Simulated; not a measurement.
# Defect calculation: H interstitial in rutile GeO2

Level of theory: PBE, PAW (plane waves to 420 eV). A 2×2×3 supercell of 72 sites was used; the energies come from a 2×2×2 shifted sampling of its zone. Site at the start: void with 4O nearest, no. 1. Charged cells carry a point-charge image correction with potential alignment at far atoms. Dielectric constants: PBE linear response of the host. A cell of this size leaves errors of a few tenths of an eV.  Spin–orbit coupling is left out. Each state is the lowest found from its start.

The name describes the start; the neighbours show where the added atom ended.

```
charge         moment (μB)  largest move off a lattice site (Å)  neighbours of the added atom at the end (Å)  image correction with alignment (eV)
------  ------------------  -----------------------------------  -------------------------------------------  ------------------------------------
+1      not spin-polarised                                 0.19               O 1.00, O 1.97, O 2.17, O 2.17                                  0.16
0*                quenched                                 0.19               O 1.00, O 1.97, O 2.17, O 2.17                                     –
−1*     not spin-polarised                                 0.19               O 1.00, O 1.97, O 2.17, O 2.17                                     –
```

* At this level the carrier isn't localised at the defect: at charge 0 electrons occupy the conduction band; at charge −1 electrons occupy the conduction band. Such a state is shallow or no state of the defect, and this cell gives it no level.

Starting moments that weren't kept: charge 0 began with 1 μB and ended with 0.0.

No other site or start that was run ended lower by more than 0.1 eV.

Flagged in the runs: a doubtful potential alignment, a host whose relaxation on this sampling wasn't shown to rest, a strain field that reaches the edge of the cell.
